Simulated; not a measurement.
Start from YN in the rock salt structure (space group Fm-3m, No. 225; a = 4.856 Å). Axes: x, y, z lie along the cube axes.

Computed with an electronic-structure code, PBEsol, PAW, cutoff 420 eV, without spin-orbit coupling.

Strains are applied to the cell and any free atomic positions relax; under biaxial strain the out-of-plane vector relaxes too.

One change was made to it. Results:

| quantity | base | after |
|---|---|---|
| energy relative to the base (free energy F) | 0 meV/atom | +13 meV/atom |
| pressure (mean of the normal stresses, compression positive) | 0.0 GPa | 5.5 GPa |
| shortest interatomic distance | 4.588 bohr | 4.503 bohr |
| band gap | 0.08 eV | zero |

Which of these changes matches the shifts?
A) biaxial strain −3.07 %, plane normal [001], relaxed out of plane
B) strain tensor (xx, yy, zz, yz, xz, xy) = (−0.54, −1.53, −1.18, +0.25, +1.31, −1.12) %
C) biaxial strain −1.87 %, plane normal [001], relaxed out of plane
D) tensor shear ε_xy = −1.65 %

C, biaxial strain −1.87 %, plane normal [001], relaxed out of plane. For comparison, the energy relative to the base in the other runs: strain tensor (xx, yy, zz, yz, xz, xy) = (−0.54, −1.53, −1.18, +0.25, +1.31, −1.12) % gives +16 meV/atom; tensor shear ε_xy = −1.65 % gives +6.1 meV/atom; biaxial strain −3.07 %, plane normal [001], relaxed out of plane gives +37 meV/atom.

The mesh was chosen for an insulator and is coarse for the gapless case. Stability against distortions was not tested. All final runs are without spin polarisation. The zero or small gap of YN can change with the level of theory.
